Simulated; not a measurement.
**How far a parabola holds: energy against volume of A15 V₃Si (cubic form, which distorts at low temperature)**

System: A15 V₃Si (cubic form, which distorts at low temperature). Method: r²SCAN (PAW). Run with plane-wave cutoff 560 eV, 12×12×12 k mesh, Fermi–Dirac smearing 0.05 eV, no spin polarisation, scalar-relativistic PAW data made under PBE. The cell has no free parameter but its volume, all volumes share cutoff and mesh, and the runs aren't spin-polarised. Energies are free energies at the run's smearing, counted from the lowest row; static lattice.

```
V (Å³/atom)  E (meV/atom)
-----------  ------------
12.026                  ?
12.282              14.05
12.538               3.41
12.794               0.00
13.050               3.13
13.306              12.20
```

Fit E of the 5 rows that show it with a parabola. With u = V - 12.8, the rows have u = -0.5180, -0.2620, -0.0060, 0.2500, 0.5060. Least squares gives E = -0.015 - 0.954·u + 50.092·u². Residuals (row less fit): 0.130, -0.263, 0.007, 0.253, -0.128; standard error 0.289 (degrees of freedom: 2). The fitted curve has its minimum at V = 12.8, where E = -0.02. Its curvature is d²E/dV² = 2 × 50.092 meV/Å⁶, so B = V0·d²E/dV² × 0.1602 = 206 GPa.

Question: Estimate the missing E (V = 12.026); what did the run itself give?

Answer: u = -0.7740, so E = -0.015 - 0.954 × (-0.7740) + 50.092 × (-0.7740)² = 30.732 meV/atom. The calculation gives 32.66 meV/atom, 1.928 meV/atom above the prediction (5.9 % of the range of E in the table). The row lies outside the fitted rows, so this is an extrapolation. From the scatter of the fitted rows alone, a prediction at this place has a standard error of 0.683 meV/atom, so the miss is 2.8 times that.

The residuals are curvature that a parabola lacks, not noise. A solid that stiffens under compression and softens on expansion lies above the parabola at the compressed end and under it at the expanded end, as this row does. A third-order Birch-Murnaghan fit to the whole scan has B0 = 205 GPa. Only scans are tabulated whose curvature falls smoothly with volume, and where the parabola meets the shown rows within 5 % of their range and misses the end by 0.1 meV or more.

Measured, for comparison: bulk modulus 171 GPa (300 K, not corrected to a static lattice, sources range from 171 to 176; as tabulated in Lu and Klein (1997), arXiv:cond-mat/9704251). Computed less measured: bulk modulus +20 % (+16 % to +20 % over the range).

Note: symmetry holds this phase in the static calculation, where it need not be a minimum.

The program is a first-principles code.
